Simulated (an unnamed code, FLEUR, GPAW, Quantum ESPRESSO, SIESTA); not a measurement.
# Y2CN2O2 (P-3m1, 7 atoms in the cell) computed with different codes at matched settings

Self-consistent single point.

```
Y2C(NO)2
1.0
    3.66940     0.00000     0.00000
   -1.83470     3.17779     0.00000
    0.00000     0.00000     8.10351
Y C N O
2 1 2 2
Direct
  0.33333   0.66667   0.67752
  0.66667   0.33333   0.32248
  0.00000   0.00000   0.00000
  0.00000   0.00000   0.15015
  0.00000   0.00000   0.84985
  0.33333   0.66667   0.39666
  0.66667   0.33333   0.60334
```

Shared settings, as the unnamed code writes them: kpoints.mp_grid.grid = 5 5 2; scf.occupations.method = fixed. Potentials and cutoffs stand in the table.

```csv
code,model,pressure (GPa),largest force (eV/Å),gap on the mesh (eV),cutoff
SIESTA,"GGA PBEsol, numerical atomic orbitals DZP, PseudoDojo PBEsol standard norm-conserving potentials (rewritten from UPF to PSML)",5.17,3.308,4.014,grid 350 Ry
Quantum ESPRESSO,"PBEsol, PseudoDojo standard norm-conserving (PBESOL) pseudopotentials",3.06,1.480,3.942,85 Ry
GPAW,"PBEsol, GPAW PAW datasets PBEsol (made by gpaw-setup)",–,1.422,3.943,900 eV
FLEUR,"PBEsol, all-electron FLAPW (FLEUR), scalar-relativistic valence",–,1.685,3.876,Kmax 4.7 1/bohr
unnamed code,"PBEsol, PAW files made with PBE",2.65,1.319,3.933,420 eV
```

Size of the force on each atom (eV/Å): Sizes of forces hide their directions.

```
code                 Y1     Y2     C3     N4     N5     O6     O7
----------------  -----  -----  -----  -----  -----  -----  -----
SIESTA            0.282  0.282  0.000  3.308  3.308  0.150  0.150
Quantum ESPRESSO  0.024  0.024  0.000  1.480  1.480  0.034  0.034
GPAW              0.003  0.003  0.000  1.422  1.422  0.034  0.034
FLEUR             0.087  0.087  0.000  1.685  1.685  0.057  0.057
unnamed           0.056  0.056  0.000  1.319  1.319  0.029  0.029
```

A dash marks a value that a program does not give, or that is left out as unsure.

Gaps are read on the mesh.

The spread over the programs that give each value: pressure within 2.52 GPa; largest force within 1.989 eV/Å; gap on the mesh within 0.138 eV.

SIESTA uses small atom-centred bases, whose incompleteness enters pressures, forces and empty levels differently from a plane-wave cutoff. FLEUR treats all electrons, but the usual bases taken here (sphere radii, linearisation, local orbitals, empty states) were not tested for convergence, so the values are no reference for the others. The unnamed code's pressure is given at a fixed set of plane waves, as the other plane-wave codes print theirs; with its correction for the finite basis it is 2.96 GPa (the shift of 0.31 GPa shows how far the cutoff is from converged). The pressure of GPAW is left out: its cutoff lies under the one at which its stress was checked. In the pressure, SIESTA (by 2.31) lies more than 1 GPa from the median of the plane-wave programs. In the force vectors, SIESTA (by 1.886), FLEUR (by 0.262) and the unnamed code (by 0.104) lie more than 0.08 eV/Å from the median of the plane-wave programs.

On the base mesh (7 7 3) the same programs gave: the unnamed code pressure 2.65 GPa, gap on the mesh 3.934 eV; Quantum ESPRESSO pressure 3.06 GPa, gap on the mesh 3.942 eV; GPAW gap on the mesh 3.943 eV; FLEUR gap on the mesh 3.876 eV; SIESTA pressure 5.17 GPa, gap on the mesh 4.015 eV.

The starting cell comes from a database of computed structures (which also holds hypothetical and non-ambient phases and stackings), without a prior relaxation at this level. Its lattice was rescaled by a random factor within 2.5 % of one.

Left out of this page: CP2K (on another mesh).

Keys are those of the unnamed code.
